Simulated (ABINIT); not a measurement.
# ABINIT run on Mo₃Si (Pm-3n, 8 atoms in the cell): self-consistent single point

Level of theory: PBE, norm-conserving pseudopotentials (PseudoDojo nc-sr-05 PBE standard) (plane waves; ABINIT).

This input was run:

```
# Mo3Si, PseudoDojo nc-sr-05 PBE standard
pp_dirpath "./"
pseudos "Si.upf, Mo.upf"
acell 4.9389000000 4.9389000000 4.9389000000 Angstrom
rprim
         1.0000000000    0.0000000000    0.0000000000
         0.0000000000    1.0000000000    0.0000000000
         0.0000000000    0.0000000000    1.0000000000
natom 8
ntypat 2
znucl 14 42
typat 1 1 2 2 2 2 2 2
xred
         0.5000000000    0.5000000000    0.5000000000
         0.0000000000    0.0000000000    0.0000000000
         0.2500000000    0.0000000000    0.5000000000
         0.5000000000    0.2500000000    0.0000000000
         0.5000000000    0.7500000000    0.0000000000
         0.7500000000    0.0000000000    0.5000000000
         0.0000000000    0.5000000000    0.7500000000
         0.0000000000    0.5000000000    0.2500000000
ecut 1088 eV
ixc 11
occopt 7
tsmear 0.00734986
nband 58
kptopt 1
ngkpt 5 5 5
nshiftk 1
shiftk 0 0 0
nstep 80
tolvrs 1.0e-11
prtwf 0
prtden 0
prtvol 1
```

Output, abridged:

```
 Symmetries : space group Pm -3 n (#223); Bravais cP (primitive cubic)

 -outvars: echo values of preprocessed input variables --------
            acell      9.3331683977E+00  9.3331683977E+00  9.3331683977E+00 Bohr
             ecut      3.99832660E+01 Hartree
              ixc          11
         kptrlatt        5    0    0      0    5    0      0    0    5
          kptrlen      4.66658420E+01
            natom           8
            nband          58
            ngfft          54      54      54
             nkpt          10
            nstep          80
             nsym          48
           ntypat           2
           occopt           7
          spgroup         223
           tolvrs      1.00000000E-11
           tsmear      7.34986000E-03 Hartree
            typat      1  1  2  2  2  2  2  2
             xred      5.0000000000E-01  5.0000000000E-01  5.0000000000E-01
                       0.0000000000E+00  0.0000000000E+00  0.0000000000E+00
                       2.5000000000E-01  0.0000000000E+00  5.0000000000E-01
                       5.0000000000E-01  2.5000000000E-01  0.0000000000E+00
                       5.0000000000E-01  7.5000000000E-01  0.0000000000E+00
                       7.5000000000E-01  0.0000000000E+00  5.0000000000E-01
                       0.0000000000E+00  5.0000000000E-01  7.5000000000E-01
                       0.0000000000E+00  5.0000000000E-01  2.5000000000E-01
            znucl       14.00000   42.00000

== DATASET  1 ==================================================================

 Exchange-correlation functional for the present dataset will be:
  GGA: Perdew-Burke-Ernzerhof functional - ixc=11
 Citation for XC functional:
  J.P.Perdew, K.Burke, M.Ernzerhof, PRL 77, 3865 (1996)

 Real(R)+Recip(G) space primitive vectors, cartesian coordinates (Bohr,Bohr^-1):
 R(1)=  9.3331684  0.0000000  0.0000000  G(1)=  0.1071448  0.0000000  0.0000000
 R(2)=  0.0000000  9.3331684  0.0000000  G(2)=  0.0000000  0.1071448  0.0000000
 R(3)=  0.0000000  0.0000000  9.3331684  G(3)=  0.0000000  0.0000000  0.1071448
 Unit cell volume ucvol=  8.1299393E+02 bohr^3
 Angles (23,13,12)=  9.00000000E+01  9.00000000E+01  9.00000000E+01 degrees

 getcut: wavevector=  0.0000  0.0000  0.0000  ngfft=  54  54  54
         ecut(hartree)=     39.983   => boxcut(ratio)=   2.03264

12 -101130 2 -1 1510                          pspcod,pspxc,lmax,lloc,mmax
     nproj     2     2     2

12 -101130 2 -1 1640                          pspcod,pspxc,lmax,lloc,mmax
     nproj     2     2     2

   1.05273811E+04                                ecore*ucvol(ha*bohr**3)

_setup2: Arith. and geom. avg. npw (full set) are    9823.912    9823.904

--- !BeginCycle
solver: {iscf: 7, nstep: 80, nline: 4, wfoptalg: 0, }
tolerances: {tolvrs: 1.00E-11, }
...

     iter   Etot(hartree)      deltaE(h)  residm     vres2
 ETOT  1  -429.61738514609    -4.296E+02 1.239E-01 1.174E+03
 ETOT  2  -430.06118783114    -4.438E-01 3.848E-02 9.180E+02
 ETOT  3  -430.22795888487    -1.668E-01 1.571E-02 8.007E+00
 ETOT  4  -430.23013065625    -2.172E-03 6.283E-03 5.173E-01
 ETOT  5  -430.23030292491    -1.723E-04 7.571E-03 2.007E-03
 ETOT  6  -430.23031490422    -1.198E-05 8.070E-03 1.061E-03
   [... 4 lines left out ...]
 ETOT 11  -430.23031740385    -2.826E-09 5.847E-04 6.296E-08
 ETOT 12  -430.23031740447    -6.212E-10 1.741E-03 4.461E-10
 ETOT 13  -430.23031740460    -1.327E-10 4.754E-04 1.991E-09
 ETOT 14  -430.23031740464    -3.769E-11 1.333E-03 7.300E-11
 ETOT 15  -430.23031740459     4.758E-11 3.054E-04 4.324E-12

 At SCF step   15       vres2   =  4.32E-12 < tolvrs=  1.00E-11 =>converged.

 Cartesian components of stress tensor (hartree/bohr^3)
  sigma(1 1)=  1.69967255E-04  sigma(3 2)=  0.00000000E+00
  sigma(2 2)=  1.69967255E-04  sigma(3 1)=  0.00000000E+00
  sigma(3 3)=  1.69967255E-04  sigma(2 1)=  0.00000000E+00

 ----iterations are completed or convergence reached----

 reduced coordinates (array xred) for    8 atoms
       0.500000000000      0.500000000000      0.500000000000
       0.000000000000      0.000000000000      0.000000000000
       0.250000000000      0.000000000000      0.500000000000
       0.500000000000      0.250000000000      0.000000000000
       0.500000000000      0.750000000000      0.000000000000
       0.750000000000      0.000000000000      0.500000000000
       0.000000000000      0.500000000000      0.750000000000
       0.000000000000      0.500000000000      0.250000000000
 cartesian forces (eV/Angstrom) at end:
    1     -0.00000000000000    -0.00000000000000    -0.00000000000000
    2     -0.00000000000000    -0.00000000000000    -0.00000000000000
    3      0.00000000000000    -0.00000000000000    -0.00000000000000
    4     -0.00000000000000     0.00000000000000    -0.00000000000000
    5     -0.00000000000000     0.00000000000000    -0.00000000000000
    6     -0.00000000000000    -0.00000000000000    -0.00000000000000
    7     -0.00000000000000    -0.00000000000000    -0.00000000000000
    8     -0.00000000000000    -0.00000000000000     0.00000000000000
 frms,max,avg= 1.2563950E-29 3.5964594E-29   0.000E+00  0.000E+00  0.000E+00 e/A
 length scales=  9.333168397709  9.333168397709  9.333168397709 bohr
              =  4.938900000000  4.938900000000  4.938900000000 angstroms
 Fermi (or HOMO) energy (hartree) =   0.56789   Average Vxc (hartree)=  -0.47954
 Eigenvalues (hartree) for nkpt=  10  k points:
 kpt#   1, nband= 58, wtk=  0.00800, kpt=  0.0000  0.0000  0.0000 (reduced coord)
  -1.68496   -1.68126   -1.68126   -1.67032   -1.67032   -1.67032   -0.77133   -0.77133
  -0.76457   -0.73731   -0.73731   -0.73731   -0.72079   -0.72079   -0.72079   -0.71997
  -0.71997   -0.71997   -0.71567   -0.71567   -0.71567   -0.69026   -0.69026   -0.69026
   0.18630    0.24473    0.37696    0.37696    0.37696    0.39237    0.39237    0.39237
   0.40095    0.40095    0.41796    0.45856    0.45856    0.45856    0.46297    0.49114
   0.49114    0.49114    0.51191    0.51191    0.61135    0.61135    0.61135    0.63683
   0.65052    0.65052    0.66054    0.66054    0.66061    0.66331    0.66331    0.66337
   0.66381    0.66383
      occupation numbers for kpt#   1
   2.00000    2.00000    2.00000    2.00000    2.00000    2.00000    2.00000    2.00000
   2.00000    2.00000    2.00000    2.00000    2.00000    2.00000    2.00000    2.00000
   2.00000    2.00000    2.00000    2.00000    2.00000    2.00000    2.00000    2.00000
   2.00000    2.00000    2.00000    2.00000    2.00000    2.00000    2.00000    2.00000
   2.00000    2.00000    2.00000    2.00000    2.00000    2.00000    2.00000    2.00000
   2.00000    2.00000    2.00000    2.00000    0.00000    0.00000    0.00000    0.00000
   0.00000    0.00000    0.00000    0.00000    0.00000    0.00000    0.00000    0.00000
   0.00000    0.00000
 prteigrs : prtvol=0 or 1, do not print more k-points.

--- !EnergyTerms
comment             : Components of total free energy in Hartree
kinetic             :  1.37180175245625E+02
hartree             :  6.83818959915959E+01
xc                  : -6.51679764904490E+01
Ewald energy        : -3.50248827173563E+02
psp_core            :  1.29489048876926E+01
local_psp           : -2.85831995200712E+02
non_local_psp       :  5.25100733861488E+01
internal            : -4.30227749353663E+02
'-kT*entropy'       : -2.56805093011492E-03
total_energy        : -4.30230317404593E+02
total_energy_eV     : -1.17071623151060E+04
band_energy         : -2.70848825442855E+01
...

-Cartesian components of stress tensor (GPa)         [Pressure= -5.0006E+00 GPa]
- sigma(1 1)=  5.00060843E+00  sigma(3 2)=  0.00000000E+00
- sigma(2 2)=  5.00060843E+00  sigma(3 1)=  0.00000000E+00
- sigma(3 3)=  5.00060843E+00  sigma(2 1)=  0.00000000E+00

 Calculation completed.
```

The run converged in 15 iterations.

The starting cell has typed, rounded lattice constants, without a prior relaxation at this level. Its lattice was rescaled by a random factor within 2.5 % of one. Spin polarisation is off. With a pressure of about -5 GPa the cell is away from its equilibrium volume at this level.

Cost on one core of a shared machine: roughly 8 min of CPU time.
